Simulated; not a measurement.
**TiC, point defects**

The parent structure is an 8-atom supercell of TiC in the rock salt structure (space group Fm-3m, No. 225; a = 4.3327 Å) at its relaxed geometry.

One neutral defect a cell, atoms relaxed at fixed cell.

All numbers come from PBE, no SOC, earlier PAW set.

| case | largest displacement of a host atom from its site in the perfect cell | pressure |
|---|---|---|
| perfect supercell | – | 0.0 GPa |
| H interstitial (started 1.69 Å from the nearest host atom) | … | … |
| Ti vacancy | 0.00 Å | … |
| Cr on a Ti site | 0.00 Å | -10.0 GPa |
| C vacancy | 0.00 Å | … |
| C interstitial (started 1.69 Å from the nearest host atom), symmetric start | 0.26 Å | 22.8 GPa |

### Question
What belongs in the blanks?

### Answer

- H interstitial (started 1.69 Å from the nearest host atom), largest displacement of a host atom from its site in the perfect cell: 0.06 Å
- H interstitial (started 1.69 Å from the nearest host atom), pressure: 8.2 GPa
- Ti vacancy, pressure: -5.4 GPa
- C vacancy, pressure: -3.3 GPa

Other magnetic orders, which the real material may have, were not ruled out. In so small a cell the defect repeats every few ångströms: this is an ordered compound, not a dilute defect. Around the vacancies and the Cr atom, the zero displacements follow from this cell's symmetry, as each neighbour sits midway between two copies of the defect. They don't show that the neighbours of an isolated defect stay put. Defects with a symmetric start kept the site's symmetry and may sit on a saddle; the others started slightly shaken. Spin-polarised in the final run: Cr on a Ti site; the other runs are not.
